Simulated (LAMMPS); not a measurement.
Simulation of BN (zinc blende), 1000 atoms, at 3360 K and 0 GPa, heated as the crystal.

Model: classical MD, pair style tersoff, file BNC.tersoff, run in LAMMPS.

Starting crystal:

```
BN
1.0
    3.61500     0.00000     0.00000
    0.00000     3.61500     0.00000
    0.00000     0.00000     3.61500
B N
4 4
Direct
  0.00000   0.00000   0.00000
  0.00000   0.50000   0.50000
  0.50000   0.00000   0.50000
  0.50000   0.50000   0.00000
  0.25000   0.25000   0.75000
  0.25000   0.75000   0.25000
  0.75000   0.25000   0.25000
  0.75000   0.75000   0.75000
```

Q: Predict the density, the most common N-B-N angle, the volume per atom, the state found, the coordination number of B by N.

A: density: 3.6780 ± 0.0007 g/cm³; most common N-B-N angle: in the 3° bin centred on 109.5° (mean of all 109°); volume per atom: 5.602 ± 0.001 Å³; state found: crystal; no diffusion seen in 30 ps; coordination number of B by N: 3.96 (counted to 2.06 Å).

Caution: the potential BNC.tersoff is fitted to single layers, not to bulk phases. Caution: with BNC.tersoff the 0 K volume of this crystal is 5.33 Å³ per atom, well below the measured one. Caution: in nature this polymorph isn't the stable one over the whole range of temperature at this pressure, and short runs keep a crystal in its starting form. Caution: a run this short can hold a crystal over, or a liquid under, the potential's melting point.
